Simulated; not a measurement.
Starting structure for a constructed model of the (0001) surface of hcp Ru, a layer of Pd in place of the third plane (bottom of the slab: a bare face, its two planes held).

```yaml
crystal:
  lattice:
    - [2.72140, 0.00000, 0.00000]
    - [-1.36070, 2.35680, 0.00000]
    - [0.00000, 0.00000, 27.00000]
  atoms:
    - { symbol: Ru, position: [0.66667, 0.33333, 0.30280] }
    - { symbol: Ru, position: [0.33333, 0.66667, 0.38230] }
    - { symbol: Ru, position: [0.66667, 0.33333, 0.46181] }
    - { symbol: Pd, position: [0.33333, 0.66667, 0.53975] }
    - { symbol: Ru, position: [0.66667, 0.33333, 0.61770] }
    - { symbol: Ru, position: [0.33333, 0.66667, 0.69720] }
```

These are PBE (plane waves to 420 eV, PAW) values and carry that method's errors.

Set-up: 6 atoms, 10.6 Å thick at the start with caps and adatoms (thin: gaps and levels are the slab's own); mesh 16x16x1; 0.1 eV smearing; dipole correction on; 2 atoms held, the rest relaxed; symmetry of the start imposed; no spin, no spin-orbit, no U. Held atoms (counted from 1): 1, 2.

**Question.** Which atoms move most when this structure relaxes, how far, and what energy is gained?

**Answer.** the energy falls by 0.37 eV. In PBE it is, or lies within 0.01 eV a 1x1 cell of, the lowest of the 2 structures of its composition computed so far; subsurface sites and larger cells were not tried. Moves over a fifth of the largest (Å, atoms counted from 1):

| atom | Δx | Δy | Δz |
|---|---|---|---|
| Ru5 | 0.00 | 0.00 | 0.34 |
| Ru6 | 0.00 | 0.00 | 0.20 |
| Pd4 | 0.00 | 0.00 | 0.13 |
| Ru3 | 0.00 | 0.00 | -0.07 |

Path of the relaxation:

```json
[
 {"step": "1", "E − E_final (eV)": "0.368", "largest force component (eV/Å)": "2.560"},
 {"step": "2", "E − E_final (eV)": "0.056", "largest force component (eV/Å)": "0.854"},
 {"step": "3", "E − E_final (eV)": "0.000", "largest force component (eV/Å)": "0.037"},
 {"step": "4", "E − E_final (eV)": "0.000", "largest force component (eV/Å)": "0.036"},
 {"step": "5", "E − E_final (eV)": "0.000", "largest force component (eV/Å)": "0.004"}
]
```
